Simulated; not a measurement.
Structure of liquid or glassy (it is in mid-quench) Hf$_{18}$O$_{27}$N$_{6}$ (periodic cell): The frame is taken from the quench, at a set temperature of 2392 K (mean kinetic temperature of the ramp that ends there 2620 K), run with the CHGNet potential and a short-range wall. O and N atoms were pushed apart under 1.9 Å during the dynamics, to hinder bonds among them. The volume is set by the preparation, not predicted. It is a model cell: composition and starting density were chosen by hand, and all elements were melted together. The stretch lasted under a few ps.

```
Hf6N2O9
1.0
    8.65905     0.00000     0.00000
    0.00000     8.65905     0.00000
    0.00000     0.00000     8.65905
Hf O N
18 27 6
Cartesian
  6.05597   1.78639   8.13319
  3.22924   7.39571   0.60136
  4.10316   4.92811   7.12296
  1.87027   1.38594   7.63738
  5.38652   3.27951   4.70694
  8.52364   7.14080   7.34141
  1.14932   7.93963   4.09212
  3.69857   2.50610   1.60896
  7.49939   0.88673   5.48100
  4.15136   8.25721   5.67103
  6.52362   7.66328   2.23121
  7.95681   2.25237   2.29015
  1.12932   5.07075   1.88305
  7.35371   5.81314   4.77381
  4.15689   6.04799   3.40082
  6.45348   4.66601   0.52618
  2.14508   2.43521   4.56343
  0.90484   3.95459   7.48379
  0.79280   1.07517   3.80350
  1.88288   3.06951   0.67425
  3.00211   1.28576   6.06858
  7.92586   0.47463   1.86726
  5.69915   1.99512   6.09236
  6.03728   4.36957   7.45179
  3.70932   7.42222   7.43191
  1.68273   6.04126   8.43450
  3.98211   2.21099   3.62460
  2.25655   6.89959   2.54353
  0.53971   3.45077   3.25669
  5.86206   8.28325   6.16352
  4.42446   5.70222   0.67093
  2.77153   3.94769   5.78229
  3.27357   4.25363   2.85353
  2.52386   6.94492   5.34389
  5.28024   7.83757   3.81880
  5.34268   0.03304   0.78822
  8.51138   7.53395   5.39478
  7.65066   3.91400   4.82782
  4.21044   2.47288   8.34296
  1.16584   8.33378   7.89673
  7.66193   0.93457   7.59676
  2.95090   0.64585   1.41147
  6.97402   6.60336   0.14543
  8.58423   5.37020   6.55511
  6.57114   1.85362   3.69443
  5.84497   5.08713   3.24821
  4.95508   5.44311   5.43831
  0.81205   2.32644   6.37748
  6.23228   2.88944   1.06020
  8.45008   4.04174   0.82561
  8.31243   6.47372   3.23871
```

Computed with PBE, scalar-relativistic without spin-orbit coupling (plane waves to 420 eV, PAW). Sampling: one k-point at (1/4, 1/4, 1/4); Fermi-Dirac width 0.1 eV; no spin polarisation.

### Question
What static pressure (without the ions' kinetic part) does the frame have on this sampling and cutoff?

### Answer
9.16 GPa

### Question
Give the forces on the atoms.

### Answer

```csv
atom,Fx,Fy,Fz
Hf1,-2.58,-2.31,1.78
Hf2,0.29,1.17,0.54
Hf3,-0.37,1.75,-0.07
Hf4,3.61,-0.73,4.58
Hf5,2.39,3.06,-2.76
Hf6,-2.81,-1.42,5.85
Hf7,3.72,-7.50,-4.44
Hf8,0.24,-0.13,-1.22
Hf9,-2.31,2.70,1.22
Hf10,-3.45,-0.81,-0.54
Hf11,1.56,1.03,-4.17
Hf12,-1.25,4.66,-0.73
Hf13,-0.42,-1.49,1.93
Hf14,-3.94,-4.55,0.54
Hf15,-0.45,-2.63,2.60
Hf16,0.96,5.30,5.03
Hf17,-1.23,3.93,-0.29
Hf18,-1.17,3.98,2.09
O19,-1.05,1.90,1.17
O20,1.47,-0.50,-1.82
O21,1.68,-2.05,-1.74
O22,-0.25,-4.76,-0.92
O23,0.92,-0.13,0.41
O24,-1.52,-1.87,-3.84
O25,1.04,-0.11,-1.35
O26,-0.39,-1.91,1.09
O27,-0.39,-2.08,1.96
O28,0.49,-0.09,-0.72
O29,4.24,1.16,-0.06
O30,7.14,-0.32,1.27
O31,-0.67,-0.07,0.05
O32,0.26,0.42,2.12
O33,-2.39,0.96,-1.04
O34,-0.17,1.63,-2.79
O35,-0.93,-0.05,-1.17
O36,0.57,-0.49,0.79
O37,-3.09,3.19,2.47
O38,-2.72,-0.24,1.13
O39,-3.27,0.58,-2.20
O40,2.26,0.65,1.20
O41,2.24,-2.00,-2.51
O42,-1.02,0.29,-0.52
O43,2.71,2.38,-0.02
O44,0.04,-0.33,-0.14
O45,0.93,-1.18,1.65
N46,1.39,0.73,-2.43
N47,-0.07,0.54,-0.44
N48,-2.88,-0.02,-1.89
N49,-0.73,-4.35,4.20
N50,-0.72,0.77,-2.39
N51,2.09,1.34,-3.49
```
(forces in eV/Å)
